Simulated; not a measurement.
Results of PBE-D4 (plane waves, PAW) for Al₂O₃ (C2/m, No. 12, 10 atoms in the cell; start mp-7048; another space group than a measured phase of this formula).

Numerical settings: plane-wave cutoff 500 eV, 14×14×8 k mesh (along the axes of the cell as run), gaussian smearing 0.02 eV, scalar-relativistic PAW data made under PBE.

Cell (relaxed at this level):

Space group C2/m (No. 12); a = 11.8250 Å, b = 2.9219 Å, c = 5.6411 Å, α = 90.00°, β = 104.03°, γ = 90.00°

```json
[
 {"atom": "Al", "site": "4i", "symmetry": "m", "x": "0.0907", "y": "0.0000", "z": "0.7961"},
 {"atom": "Al", "site": "4i", "symmetry": "m", "x": "0.1581", "y": "0.5000", "z": "0.3167"},
 {"atom": "O", "site": "4i", "symmetry": "m", "x": "0.1620", "y": "0.0000", "z": "0.1090"},
 {"atom": "O", "site": "4i", "symmetry": "m", "x": "0.4951", "y": "0.0000", "z": "0.2565"},
 {"atom": "O", "site": "4i", "symmetry": "m", "x": "0.1731", "y": "0.0000", "z": "0.5660"}
]
```
(The calculation used a cell of 10 atoms; values per cell refer to that cell.)

Problem. Predict the band gap.

Solution. 
- band gap = 4.64 eV (on the SCF k mesh)

Note: the relaxation could not lower the start's symmetry, so the cell can be a saddle point above a distorted one.

Computed values are for the static lattice.

Computing time: about 8 core-minutes (a rough figure).

A start named mp-… is a Materials Project structure, which need not be a measured phase.

The program is a code for electronic structure.
